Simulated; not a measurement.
Data:

```
CELL_PARAMETERS angstrom
      3.90648     0.00000     0.00000
      1.95324     3.38311     0.00000
      1.95324    -1.12770     3.11585
ATOMIC_POSITIONS crystal
  S  0.50250 0.74875 0.24624
  Zn 0.99750 0.00125 0.00376
```

No spin polarisation.

Calculations: PBE (PAW, scalar-relativistic without spin-orbit coupling), earlier PAW set. Γ-centred 10×10×10 mesh, Fermi–Dirac width 0.05 eV.

Problem. Estimate the valence-band top at Γ (three highest levels, from the VBM).

Solution. 0.00, -0.11, -0.11 eV.

Problem. Estimate the space group.

Solution. R3m (No. 160).

Problem. Predict the electron mass.

Solution. 0.17 mₑ out of plane, 0.16 mₑ in plane (at Γ).

The levels and masses belong to the bands next to the band gap. The cells carry an imposed strain or load. Masses are band curvatures over ±0.01 Å⁻¹ around the edge. No phonon test of stability was made. The cell was made from ZnS in the zinc blende structure (space group F-43m, No. 216) by this change: biaxial strain +1.49 %, plane normal [111], relaxed out of plane.
